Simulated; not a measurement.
Zinc-blende KF (model structure): band gap by level of theory

No measured value is used here.

| level (code) | value (eV) | cell (Å³/atom) |
|---|---|---|
| LDA | 5.14 | 23.12 |
| PBE | 5.06 | 26.34 |
| PBE-D3(BJ) | 5.15 | 25.48 |
| r²SCAN | 5.74 | 25.34 |
| HSE06 | 6.98 | 25.77 |

Computed values are for a static lattice.  LDA, PBE, PBE-D3(BJ), r²SCAN, HSE06: the gap is read on the k mesh or supercell of the run alone and can be too large. Each level is taken at its own relaxed cell. K meshes differ between the levels. The program's density-functional and Hartree–Fock values are scalar-relativistic unless marked +SOC, with PAW data made under PBE.

A model structure was made by putting elements into a prototype or built by hand; it is no filed structure, need not be a known phase, and can be a saddle point held by its symmetry.

The program is a first-principles code.
